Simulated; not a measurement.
Start from HfN in the rock salt structure (space group Fm-3m, No. 225; a = 4.548 Å; relaxed with 0.1 eV smearing). Axes: x, y, z lie along the cube axes.

Structures relaxed with Kohn–Sham DFT with the PBE functional, run with PAW and 420 eV plane waves, no SOC.

Base:

Simulated powder pattern, Cu Kα1, λ = 1.54056 Å (kinematic, ideal powder, no thermal factors, no anomalous dispersion; the 14 strongest lines at most, above 2 %, up to 2θ = 90°):

| 2θ (°) | I/Imax (%) | hkl |
|---|---|---|
| 34.12 | 100 | (111) |
| 39.60 | 68 | (200) |
| 57.24 | 46 | (220) |
| 68.35 | 44 | (311) |
| 71.84 | 16 | (222) |
| 85.29 | 7.7 | (400) |

After one change:

Simulated powder pattern, Cu Kα1, λ = 1.54056 Å (kinematic, ideal powder, no thermal factors, no anomalous dispersion; the 14 strongest lines at most, above 2 %, up to 2θ = 90°):

```json
[
 {"2θ (°)": "33.84", "I/Imax (%)": "100"},
 {"2θ (°)": "38.99", "I/Imax (%)": "46"},
 {"2θ (°)": "39.83", "I/Imax (%)": "22"},
 {"2θ (°)": "56.32", "I/Imax (%)": "16"},
 {"2θ (°)": "56.96", "I/Imax (%)": "31"},
 {"2θ (°)": "67.35", "I/Imax (%)": "30"},
 {"2θ (°)": "68.50", "I/Imax (%)": "14"},
 {"2θ (°)": "71.19", "I/Imax (%)": "16"},
 {"2θ (°)": "83.74", "I/Imax (%)": "5.2"},
 {"2θ (°)": "85.89", "I/Imax (%)": "2.5"}
]
```

**Question.** Which change produced these results?
A) biaxial strain −1.00 %, plane normal [001], relaxed out of plane
B) biaxial strain +0.50 %, plane normal [001], relaxed out of plane
C) biaxial strain +1.50 %, plane normal [001], relaxed out of plane
D) biaxial strain +2.00 %, plane normal [001], relaxed out of plane

**Answer.** C, biaxial strain +1.50 %, plane normal [001], relaxed out of plane. Its volume per atom is 12.05 Å³ against 11.76 Å³, and its space group is I4/mmm (No. 139).

No phonon test of stability was made. The final runs are not spin-polarised.
